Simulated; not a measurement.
```
CELL_PARAMETERS angstrom
      8.87306     5.12397     3.80877
     -8.85087     5.10296     3.78576
     -0.00710   -10.23424     3.80692
ATOMIC_POSITIONS crystal
  Bi 0.23456 0.48635 0.98521
  Sb 0.23090 0.73345 0.74038
  Bi 0.24059 0.98854 0.48717
  Sb 0.47867 0.23514 0.98584
  Bi 0.23910 0.23781 0.23330
  Bi 0.48837 0.48269 0.73541
  Bi 0.48864 0.73765 0.48381
  Bi 0.74253 0.98674 0.98310
  Sb 0.48074 0.98723 0.23547
  Sb 0.73707 0.23700 0.73206
  Sb 0.73265 0.48475 0.48744
  Sb 0.98713 0.73454 0.98024
  Bi 0.73416 0.73600 0.23964
  Bi 0.98609 0.99145 0.73939
  Sb 0.98391 0.23603 0.49103
  Bi 0.99029 0.48614 0.23521
  Sb 0.76526 0.02095 0.51658
  Bi 0.76119 0.26115 0.26655
  Bi 0.76364 0.51222 0.00847
  Bi 0.01251 0.75970 0.51465
  Sb 0.76901 0.75987 0.76407
  Bi 0.00953 0.01450 0.26469
  Sb 0.01344 0.26253 0.01147
  Bi 0.25867 0.51369 0.51562
  Sb 0.01174 0.51513 0.76324
  Sb 0.26691 0.76753 0.26168
  Sb 0.26738 0.01243 0.01386
  Sb 0.52102 0.26310 0.51429
  Sb 0.26575 0.26244 0.76647
  Sb 0.51720 0.50934 0.26789
  Bi 0.50880 0.76608 0.01228
  Bi 0.51256 0.01781 0.76347
```

These are PBE+D3(BJ) (plane waves to 420 eV, PAW) values and carry that method's errors. No spin–orbit coupling; with elements this heavy it can move edges by tenths of an eV. Its k-point mesh 4×4×4, Fermi–Dirac width 0.05 eV.

### Question
From the relaxed cell printed above, work out the composition and order of this alloy, its volume per atom and its bond lengths.

### Answer
A 32-atom cell of (Bi,Sb) started in the arsenic (A7) type structure, site fractions Bi 0.500, Sb 0.500, short-range order 0.00 among the nearest mixed sites of the first mixed sublattice (0 is random, a negative value favours unlike neighbours), space group P1 at the end.
* **volume per atom**: 32.31 Å³
* **Bi–Sb bonds (within 1.22 times the sum of covalent radii)**: 3.204 Å on average, from 2.996 to 3.476 (48)
* **Bi–Bi bonds (within 1.22 times the sum of covalent radii)**: 3.234 Å on average, from 3.056 to 3.454 (24)
* **Sb–Sb bonds (within 1.22 times the sum of covalent radii)**: 3.095 Å on average, from 2.924 to 3.370 (20); the cutoff leaves out the longest Sb–Sb contacts between layers, so this average and upper end are too low to compare with the other pairs

The averages mix the short bonds within the buckled layers with the longer contacts between them.
